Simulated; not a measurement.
A structure of ZrSi2 (ZrSi2 (C49) type start, 48-atom cell) (held in this type by symmetry, stable or not) off equilibrium:

```yaml
crystal:
  lattice:
    - [5.52522, 7.43557, 0.00000]
    - [5.52522, -7.43557, -3.67325]
    - [-1.84174, 7.43557, -7.34650]
  atoms:
    - { symbol: Zr, position: [0.93398, 0.23516, 0.50742] }
    - { symbol: Zr, position: [0.30898, 0.48516, 0.38242] }
    - { symbol: Zr, position: [0.43398, 0.23516, 0.00742] }
    - { symbol: Zr, position: [0.05898, 0.98516, 0.13242] }
    - { symbol: Zr, position: [0.18398, 0.73516, 0.75742] }
    - { symbol: Zr, position: [0.68398, 0.73516, 0.25742] }
    - { symbol: Zr, position: [0.80898, 0.48516, 0.88242] }
    - { symbol: Zr, position: [0.55898, 0.98516, 0.63242] }
    - { symbol: Zr, position: [0.56602, 0.76484, 0.99258] }
    - { symbol: Zr, position: [0.94102, 0.01484, 0.86758] }
    - { symbol: Zr, position: [0.06602, 0.76484, 0.49258] }
    - { symbol: Zr, position: [0.69102, 0.51484, 0.61758] }
    - { symbol: Zr, position: [0.81602, 0.26484, 0.24258] }
    - { symbol: Zr, position: [0.31602, 0.26484, 0.74258] }
    - { symbol: Zr, position: [0.44102, 0.01484, 0.36758] }
    - { symbol: Zr, position: [0.19102, 0.51484, 0.11758] }
    - { symbol: Si, position: [0.23028, 0.98119, 0.63441] }
    - { symbol: Si, position: [0.60528, 0.23119, 0.50941] }
    - { symbol: Si, position: [0.73028, 0.98119, 0.13441] }
    - { symbol: Si, position: [0.35528, 0.73119, 0.25941] }
    - { symbol: Si, position: [0.48028, 0.48119, 0.88441] }
    - { symbol: Si, position: [0.98028, 0.48119, 0.38441] }
    - { symbol: Si, position: [0.10528, 0.23119, 0.00941] }
    - { symbol: Si, position: [0.85528, 0.73119, 0.75941] }
    - { symbol: Si, position: [0.26972, 0.01881, 0.86559] }
    - { symbol: Si, position: [0.64472, 0.26881, 0.74059] }
    - { symbol: Si, position: [0.76972, 0.01881, 0.36559] }
    - { symbol: Si, position: [0.39472, 0.76881, 0.49059] }
    - { symbol: Si, position: [0.51972, 0.51881, 0.11559] }
    - { symbol: Si, position: [0.01972, 0.51881, 0.61559] }
    - { symbol: Si, position: [0.14472, 0.26881, 0.24059] }
    - { symbol: Si, position: [0.89472, 0.76881, 0.99059] }
    - { symbol: Si, position: [0.50027, 0.74977, 0.75012] }
    - { symbol: Si, position: [0.87527, 0.99977, 0.62512] }
    - { symbol: Si, position: [0.00027, 0.74977, 0.25012] }
    - { symbol: Si, position: [0.62527, 0.49977, 0.37512] }
    - { symbol: Si, position: [0.75027, 0.24977, 0.00012] }
    - { symbol: Si, position: [0.25027, 0.24977, 0.50012] }
    - { symbol: Si, position: [0.37527, 0.99977, 0.12512] }
    - { symbol: Si, position: [0.12527, 0.49977, 0.87512] }
    - { symbol: Si, position: [0.99973, 0.25023, 0.74988] }
    - { symbol: Si, position: [0.37473, 0.50023, 0.62488] }
    - { symbol: Si, position: [0.49973, 0.25023, 0.24988] }
    - { symbol: Si, position: [0.12473, 0.00023, 0.37488] }
    - { symbol: Si, position: [0.24973, 0.75023, 0.99988] }
    - { symbol: Si, position: [0.74973, 0.75023, 0.49988] }
    - { symbol: Si, position: [0.87473, 0.50023, 0.12488] }
    - { symbol: Si, position: [0.62473, 0.00023, 0.87488] }
```

Computed with PBE (plane waves to 420 eV, PAW). Spin–orbit coupling is left out. Its k-point mesh 4×4×4, Fermi–Dirac width 0.05 eV.

Task: What forces act on the atoms (eV/Å, in the order given), and what is the pressure?

Result: 
```csv
atom,Fx,Fy,Fz
Zr1,0.003,0.517,0.001
Zr2,0.003,0.517,0.001
Zr3,0.003,0.517,0.001
Zr4,0.003,0.517,0.001
Zr5,0.003,0.517,0.001
Zr6,0.003,0.517,0.001
Zr7,0.003,0.517,0.001
Zr8,0.003,0.517,0.001
Zr9,-0.003,-0.517,-0.001
Zr10,-0.003,-0.517,-0.001
Zr11,-0.003,-0.517,-0.001
Zr12,-0.003,-0.517,-0.001
Zr13,-0.003,-0.517,-0.001
Zr14,-0.003,-0.517,-0.001
Zr15,-0.003,-0.517,-0.001
Zr16,-0.003,-0.517,-0.001
Si17,0.000,0.747,0.001
Si18,0.000,0.747,0.001
Si19,0.000,0.747,0.001
Si20,0.000,0.747,0.001
Si21,0.000,0.747,0.001
Si22,0.000,0.747,0.001
Si23,0.000,0.747,0.001
Si24,0.000,0.747,0.001
Si25,0.000,-0.747,-0.001
Si26,0.000,-0.747,-0.001
Si27,0.000,-0.747,-0.001
Si28,0.000,-0.747,-0.001
Si29,0.000,-0.747,-0.001
Si30,0.000,-0.747,-0.001
Si31,0.000,-0.747,-0.001
Si32,0.000,-0.747,-0.001
Si33,-0.003,-0.054,-0.004
Si34,-0.003,-0.054,-0.004
Si35,-0.003,-0.054,-0.004
Si36,-0.003,-0.054,-0.004
Si37,-0.003,-0.054,-0.004
Si38,-0.003,-0.054,-0.004
Si39,-0.003,-0.054,-0.004
Si40,-0.003,-0.054,-0.004
Si41,0.003,0.054,0.004
Si42,0.003,0.054,0.004
Si43,0.003,0.054,0.004
Si44,0.003,0.054,0.004
Si45,0.003,0.054,0.004
Si46,0.003,0.054,0.004
Si47,0.003,0.054,0.004
Si48,0.003,0.054,0.004
```

Pressure: -0.08 GPa.
